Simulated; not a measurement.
This concerns the energy of the reaction as written. Reaction: cell B → cell A. A negative value means that the right-hand side lies lower.

Cell A: a sheet of composition Li2Cl2, 4 atoms, hexagonal cell of 3.98 Å (13.7 Å²), symmetry P-3m1, 2.8 Å thick under 16 Å of vacuum, in-plane vectors relaxed; planes from bottom to top: LiCl × 2; a model cell; spin state with PBE: run without spin, k-point mesh 12×12×1.
```yaml
crystal:
  lattice:
    - [3.97742, 0.00000, 0.00000]
    - [-1.98871, 3.44455, 0.00000]
    - [0.00000, 0.00000, 18.77560]
  atoms:
    - { symbol: Li, position: [0.33333, 0.66667, 0.44418] }
    - { symbol: Cl, position: [0.66667, 0.33333, 0.42457] }
    - { symbol: Cl, position: [0.33333, 0.66667, 0.57543] }
    - { symbol: Li, position: [0.66667, 0.33333, 0.55582] }
```

Cell B: a sheet of composition Li2Cl2 laid out as a (100) plane of LiCl (rock salt, Fm-3m), 4 atoms, square cell of 3.56 Å (12.7 Å²), symmetry P4/nmm, 2.7 Å thick under 16 Å of vacuum, in-plane vectors held at the crystal's; planes from bottom to top: LiCl × 2; all atoms within 0.5 Å of the crystal's sites, so no reconstruction; a model cell; spin state with PBE: run without spin, k-point mesh 8×8×1.
```
CELL_PARAMETERS angstrom
      3.56086     0.00000     0.00000
      0.00000     3.56086     0.00000
      0.00000     0.00000    18.55625
ATOMIC_POSITIONS crystal
  Li 0.00000 0.00000 0.44204
  Cl 0.50000 0.50000 0.42726
  Cl 0.00000 0.00000 0.57274
  Li 0.50000 0.50000 0.55796
```

Computed with an electronic-structure code (plane waves, PAW), the program's default PAW set, cutoff 420 eV, 500 eV for r2SCAN. The structures are at rest with PBE+D3(BJ), within the held lattices; other levels are single points on them. HSE06 runs on coarser k-point meshes, mended by the PBE difference between the two meshes. Neutral cells; Fermi-Dirac smearing of at most 0.05 eV in the solids, energies taken to zero width. The lattices are those relaxed with PBE+D3(BJ) or held as stated, so at other levels the solids can be strained, which adds to the spread. A dispersion term (D3(BJ), or D4 for r2SCAN) was computed beside these levels and is taken off wherever the name lacks it. No zero-point or thermal terms. The cells' k-point meshes differ in density, so the last digit is unsettled. Cell A has symmetry P-3m1 and got no random move, so less symmetric positions, which may lie lower, weren't tried. Cell B has symmetry P4/nmm and got no random move, so less symmetric positions, which may lie lower, weren't tried.

Question: What is the computed value (HSE06)?

Answer: -0.09 eV, for cell B → cell A.

Question: How does the value move with the functional?

Answer: 
```
Level       value (eV)  less HSE06
----------  ----------  ----------
PBE              -0.08        0.01
PBE+D3(BJ)       -0.02        0.07
r2SCAN           -0.03        0.06
r2SCAN+D4        -0.02        0.07
```

All levels put cell A lower, but their span of 0.07 eV is nearly as large as the HSE06 value itself. With PBE, the dispersion term takes away most of the difference. Only cell A's in-plane vectors were relaxed, which favours cell A, so the smallest values don't settle the order of fully relaxed sheets.

The program is a quantum-chemistry and plane-wave code.
